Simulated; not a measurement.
## Na2S: element substitutions

Base system: Na$_{2}$S in the anti-CdI2 type structure (space group P-3m1, No. 164; a = 4.339 Å, c = 4.181 Å).

Each row replaces one element on all its sites; cell and atoms are relaxed.

All numbers come from PBE-D3(BJ), spin-orbit coupling left out.

```tsv
change	band gap	shortest interatomic distance	c/a ratio	gap character
base	1.34 eV	2.715 Å	0.964	indirect, K → Γ
S → Se	0.85 eV	2.836 Å	0.938	indirect, K → Γ
S → Te	0.71 eV	3.046 Å	0.910	indirect, K → Γ
Na → Cs	1.72 eV	3.374 Å	1.122	indirect, M → Γ
Na → Rb	1.61 eV	3.224 Å	1.016	indirect, K → Γ
```

With Te present, leaving out spin-orbit coupling can shift gaps and masses markedly. Swap products start from the parent's structure and symmetry; they can be hypothetical, and stability was not tested. The base is a generated model structure; Na2S need not exist in this form. Cs2S changed shape or symmetry markedly on relaxing and may have left the parent's structure type.
